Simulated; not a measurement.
Start of a relaxation of tetragonal MoSi2 (0 0 1) on zinc-blende CdTe (0 0 1) (film strained to the substrate, started from cuts of the bulks and a machine-learned relaxation; slabs Cd4Te4 and Mo6Si16, which can lie off the formulas), prepared with a machine-learned potential:

```
CELL_PARAMETERS angstrom
      4.68105     0.00000     0.01717
      0.00000     4.68105     0.00589
     -1.84241     2.37807    28.94155
ATOMIC_POSITIONS crystal
  Cd 0.09500 0.88110 0.21224
  Cd 0.56321 0.42714 0.09598
  Cd 0.19495 0.69417 0.44393
  Cd 0.63784 0.31722 0.32762
  Te 0.08498 0.40981 0.15512
  Te 0.57157 0.95470 0.04045
  Te 0.16159 0.24234 0.38670
  Te 0.61751 0.84547 0.27092
  Mo 0.80011 0.72661 0.73749
  Mo 0.29914 0.22945 0.73656
  Si 0.77465 0.30011 0.51655
  Si 0.14454 0.91892 0.51889
  Si 0.70012 0.78817 0.55658
  Si 0.25780 0.34939 0.55988
  Mo 0.75352 0.29728 0.60397
  Mo 0.25567 0.80554 0.60468
  Si 0.76928 0.77205 0.64561
  Si 0.26976 0.28117 0.64667
  Si 0.78272 0.24921 0.69428
  Si 0.28315 0.75259 0.69442
  Si 0.81288 0.20738 0.78021
  Si 0.31224 0.70811 0.78003
  Si 0.83855 0.67929 0.82977
  Si 0.34046 0.17509 0.82593
  Mo 0.85164 0.15991 0.86953
  Mo 0.35194 0.65594 0.86969
  Si 0.91935 0.58765 0.92029
  Si 0.36463 0.14136 0.91166
  Si 0.82439 0.04416 0.95630
  Si 0.42874 0.65770 0.95669
```

Computed with PBE (plane waves to 420 eV, PAW). No spin–orbit coupling; the runs are not spin-polarised. Its k-point mesh 7×7×1, Fermi–Dirac width 0.05 eV.

Held fixed: cell quantities a, b, gamma; free forces relaxed under 0.04 eV/Å.

Task: What does it relax into, and how much energy is released?

Result: The energy falls by 1.945 eV, and the end has space group P1.

```
CELL_PARAMETERS angstrom
      4.68035    -0.00068     0.08240
     -0.00091     4.68015     0.09164
     -1.43894     2.90823    28.87118
ATOMIC_POSITIONS crystal
  Cd 0.35618 0.86959 0.21108
  Cd 0.90026 0.49871 0.09427
  Cd 0.40754 0.69540 0.44457
  Cd 0.88865 0.28851 0.32586
  Te 0.38569 0.41317 0.15368
  Te 0.67080 0.02412 0.04880
  Te 0.39922 0.24229 0.38387
  Te 0.87076 0.83083 0.26840
  Mo 0.72315 0.73062 0.73734
  Mo 0.22228 0.23048 0.73737
  Si 0.76522 0.39166 0.50945
  Si 0.07690 0.91221 0.50870
  Si 0.67950 0.86115 0.55934
  Si 0.19283 0.36468 0.55872
  Mo 0.69788 0.33066 0.60167
  Mo 0.19297 0.83300 0.60116
  Si 0.70214 0.79698 0.64701
  Si 0.20647 0.29852 0.64684
  Si 0.71364 0.26383 0.69269
  Si 0.21361 0.76415 0.69242
  Si 0.73182 0.19721 0.78237
  Si 0.23115 0.69812 0.78140
  Si 0.74181 0.66304 0.82750
  Si 0.23950 0.16484 0.82761
  Mo 0.74551 0.12453 0.87526
  Mo 0.25219 0.63331 0.87102
  Si 0.77222 0.57970 0.91592
  Si 0.23594 0.11285 0.91609
  Si 0.60897 0.90700 0.96588
  Si 0.23711 0.53788 0.96233
```
